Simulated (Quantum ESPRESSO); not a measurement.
**Short convergence ladders for MoSe2 (R3m, 3 atoms in the cell)**

```yaml
crystal:
  lattice:
    - [1.65177, 0.95365, 6.82549]
    - [-1.65177, 0.95365, 6.82549]
    - [0.00000, -1.90730, 6.82549]
  atoms:
    - { symbol: Mo, position: [0.66920, 0.66920, 0.66920] }
    - { symbol: Se, position: [0.41385, 0.41385, 0.41385] }
    - { symbol: Se, position: [0.25306, 0.25306, 0.25306] }
```

Base method: PBEsol, GBRV 1.5 ultrasoft (PBESOL) pseudopotentials (plane waves; Quantum ESPRESSO).

Base settings: ecutwfc = 40 Ry; ecutrho = 320 Ry; occupations = smearing; smearing = fermi-dirac; degauss = 0.00147 Ry; potentials = {Mo: mo_pbesol_v1.uspp.F.UPF, Se: se_pbesol_v1.uspp.F.UPF}; K_POINTS = automatic 3 3 3 0 0 0; conv_thr = 1e-10 Ry.

The count of work is k-points × plane waves × bands × iterations; it is no time. Core times come from one kind of shared machine, to one figure; runs under 30 s give none. They scatter by more than neighbouring steps differ, so a finer cutoff with a shorter time isn't truly cheaper; the count of work is the better guide.

**The cutoff for other potential files**

Level: DFT, PBEsol, plane waves, PseudoDojo standard norm-conserving (PBESOL) pseudopotentials.

In this ladder: ecutrho = default; pseudopotentials = {Mo: Mo.upf, Se: Se.upf}.

The second cell is the first with its lattice scaled by 0.98.

The mesh stays at the base's, so the ladder's end is converged at best in this setting alone.

Only quantities that move along the ladder and can be compared are tabulated; the gap is left out on so coarse a mesh.

```tsv
ecutwfc	free energy less the last step's (meV/atom)	energy of the compressed cell less the first (meV/atom)	pressure (GPa)	largest difference of a force vector from the last step's (eV/Å)	count of work / last	core time / last (rough)
40 Ry	40471.17	55.85	-1121.33	0.152	0.12	–
50 Ry	8158.67	-0.67	-375.44	0.020	0.16	0.2
63 Ry	453.54	23.59	-38.48	0.010	0.21	0.1
76 Ry	7.66	20.48	-2.28	0.001	0.27	0.4
90 Ry	1.12	20.73	-1.26	0.001	0.36	0.3
108 Ry	0.72	20.72	-1.27	0.000	0.47	0.5
135 Ry	0.43	20.71	-1.26	0.000	0.65	0.3
180 Ry	0.00	20.69	-1.27	0.000	1.0	1
```

Coarsest ecutwfc that holds the forces within 0.005 eV/Å of the last step, with all finer ones: 76 Ry, at 0.27 of the last step's count of work and about 0.4 of the last step's time; the step before is off by 0.010 eV/Å.

Coarsest ecutwfc that holds the free energy within 5 meV/atom of the last step, with all finer ones: 90 Ry, at 0.36 of the last step's count of work and about 0.3 of the last step's time; the step before is off by 7.7 meV/atom.

Coarsest ecutwfc that holds the pressure within 0.05 GPa of the last step, with all finer ones: 90 Ry, at 0.36 of the last step's count of work and about 0.3 of the last step's time; the step before is off by 1.0 GPa.

The energy difference between the two cells stays within 1 meV/atom of the last step's from 76 Ry on, the total only from 108 Ry on: much of the error is common to both cells and cancels.

At the lowest cutoff the pressure lies 1120 GPa under the last step's, the usual sign of Pulay stress in an incomplete plane-wave basis.

**The density cutoff**

The second cell is the first with its lattice scaled by 0.98.

The mesh stays at the base's, so the ladder's end is converged at best in this setting alone.

Only quantities that move along the ladder and can be compared are tabulated; the gap is left out on so coarse a mesh.

| ecutrho | free energy less the last step's (meV/atom) | energy of the compressed cell less the first (meV/atom) | pressure (GPa) | largest difference of a force vector from the last step's (eV/Å) |
|---|---|---|---|---|
| 80 Ry | -52.02 | 35.46 | 1.99 | 0.102 |
| 120 Ry | -1.38 | 19.14 | -1.59 | 0.010 |
| 160 Ry | -2.01 | 19.13 | -1.40 | 0.006 |
| 200 Ry | -0.60 | 19.03 | -1.56 | 0.001 |
| 240 Ry | -0.54 | 19.04 | -1.50 | 0.002 |
| 320 Ry | -0.08 | 19.01 | -1.54 | 0.000 |
| 400 Ry | 0.00 | 19.00 | -1.54 | 0.000 |
| 480 Ry | -0.03 | 19.00 | -1.54 | 0.000 |
| 640 Ry | 0.00 | 19.00 | -1.54 | 0.000 |

Coarsest ecutrho that holds the forces within 0.02 eV/Å of the last step, with all finer ones: 120 Ry; the step before is off by 0.10 eV/Å.

Coarsest ecutrho that holds the energy of the compressed cell less the first within 0.2 meV/atom of the last step, with all finer ones: 120 Ry; the step before is off by 16 meV/atom.

Coarsest ecutrho that holds the free energy within 1 meV/atom of the last step, with all finer ones: 200 Ry; the step before is off by 2.0 meV/atom.

The energy difference between the two cells stays within 1 meV/atom of the last step's from 120 Ry on, the total only from 200 Ry on: much of the error is common to both cells and cancels.

On the base run: the starting cell comes from a database of computed structures (which also holds hypothetical and non-ambient phases and stackings), without a prior relaxation at this level. Its lattice was rescaled by up to half a per cent. One atom was moved a little off its site on purpose. In the base run, forces exceed 1 eV/Å.
